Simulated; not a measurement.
# A computed series for hypothetical wurtzite BeS: pressure series

The reference is BeS in the wurtzite structure (space group P6_3mc, No. 186; a = 3.439 Å, c = 5.667 Å; a hypothetical phase, not in the database extracts checked).

Cell and atoms are relaxed at each pressure.

The values are results of PBE (PAW; 420 eV plane waves; scalar-relativistic without spin-orbit coupling), not measurements.

| case | electron mass | volume per atom | band gap | smallest direct gap |
|---|---|---|---|---|
| base | 0.30 mₑ along c, 0.51 mₑ across (at K) | 14.51 Å³ | 3.71 eV | 5.08 eV |
| pressure −2 GPa | 0.31 mₑ along c, 0.54 mₑ across (at K) | 14.84 Å³ | 3.79 eV | 5.01 eV |
| pressure −1 GPa | 0.31 mₑ along c, 0.53 mₑ across (at K) | 14.67 Å³ | 3.75 eV | 5.04 eV |
| pressure 0.3 GPa | 0.31 mₑ along c, 0.54 mₑ across (at K) | 14.47 Å³ | 3.69 eV | 5.09 eV |
| pressure 0.7 GPa | 0.31 mₑ along c, 0.53 mₑ across (at K) | 14.41 Å³ | 3.68 eV | 5.10 eV |
| pressure 1.5 GPa | 0.31 mₑ along c, 0.52 mₑ across (at K) | 14.29 Å³ | 3.65 eV | 5.13 eV |
| pressure 3 GPa | 0.31 mₑ along c, 0.54 mₑ across (at K) | 14.08 Å³ | 3.59 eV | 5.15 eV |
| pressure 5 GPa | 0.30 mₑ along c, 0.51 mₑ across (at K) | 13.82 Å³ | 3.52 eV | 5.15 eV |
| pressure 7.5 GPa | 0.30 mₑ along c, 0.51 mₑ across (at K) | 13.52 Å³ | 3.43 eV | 5.15 eV |
| pressure 10 GPa | 0.29 mₑ along c, 0.50 mₑ across (at K) | 13.25 Å³ | 3.34 eV | 5.15 eV |

Load acts through the strain it causes; cell and atoms are relaxed under it. Effective masses come from finite differences of ±0.01 Å⁻¹; their uneven jumps between neighbouring pressures (0.51 to 0.54 mₑ across c) are numerical scatter, as large as any trend with pressure. Stability against distortions was not tested. No other phases were tried under pressure.
